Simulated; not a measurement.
**Computed paths: interstitial K in KF (Fm-3m), charge state +1**

Defect migration in KF (Fm-3m): interstitial K, charge state +1. Method: PBE, PAW (plane waves to 420 eV).

Cell of 64 host sites held at the relaxed PBE lattice; the Γ point alone; Fermi-Dirac width 0.01 eV, spin-restricted; finite-size errors left in. No zero-point or tunnelling terms. The charge state is imposed; whether it is stable for some Fermi level was not computed. Sites that were not tried may lie lower.

Barriers: single points on a 2×2×2 k-point mesh shifted by half a step at the bands' geometries.

```tsv
Route	Start site over the lowest site run (eV)	Hop (Å)	Forward barrier (eV)	Backward barrier (eV)	Neighbours at the start	Neighbours at the saddle	Saddle order	Forward, on the band's own sampling (eV)
several atoms move together, K the farthest	0.00	2.69	0.48	0.48	4 F at 2.40; 4 K at 2.89 Å	2 F at 2.32, F at 2.97, F at 2.99, F at 3.01, F at 3.02; 2 K at 2.76 Å	first order	0.47
```

Paths come from CI-NEB runs.  

The whole set of runs took roughly 0.5 core-hours.
